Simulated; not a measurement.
## AlOs under a change: 2 layers

The reference is AlOs in the CsCl type structure (space group Pm-3m, No. 221; a = 2.9928 Å; a cell from a computed database, its experimental status unchecked). Axes: x, y, z lie along the cube axes.

Perturbation: a free-standing slab of 2 layers (4 atoms, 2 a layer) is cut normal to [110], with 15 Å of vacuum and the in-plane cell held at bulk.

Computed with an electronic-structure code, PBEsol, PAW, cutoff 420 eV, without spin-orbit coupling. k-mesh 15×11×1 (Γ-centred); smearing 0.05 eV (Fermi–Dirac), for the changed cell.

The layer's space group (with vacuum) comes out as Pmma (No. 51) and the shortest interatomic distance shrinks by 0.009 Å, from 2.592 Å (Al–Os, bulk) to 2.583 Å (Os–Os, slab): as the atoms relax, Os moves inward and Al outward, by up to 0.36 Å. The band gap is still zero and the excess energy per area of both faces (slab less bulk energy over the cell's area: twice a surface energy) is 5.31 J/m² (uncertain by up to 0.05 J/m²). The thickness between the outermost nuclei is 2.84 Å.

The excess energy carries the mismatch between the slab's and the bulk's meshes. Stability against distortions was not tested. All final runs are without spin polarisation. The slab has a higher density of states at the Fermi level than the bulk (1.09 against 0.62 states/eV per atom), and whether it is magnetic was not tested.
